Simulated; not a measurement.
A bare Ag wire along [111], 19 atoms a period, stretched and compressed along its axis from its relaxed period of 6.949 Å, atoms relaxed at each length.

Level of theory: PBE (plane waves to 420 eV, PAW). Mesh 1×1×10. No spin polarisation. Isolated but for its images some 11 Å away. An idealised model, cut from the bulk lattice. Only distortions within the start's symmetry and period were free. Values not marked SOC lack spin–orbit coupling. Buckling under compression is shut out by symmetry and the short period. Energies are free energies at a Fermi–Dirac width of 0.05 eV, from the unstrained cell.

```csv
strain (%),energy (meV a period),axial force (nN)
-3.0,+83,-1.34
-1.5,+20,-0.62
0.0,0,+0.01
+1.5,+21,+0.66
+3.0,+84,+1.31
+6.0,+321,+2.34
```

The slope of the force at zero strain is 42 nN.
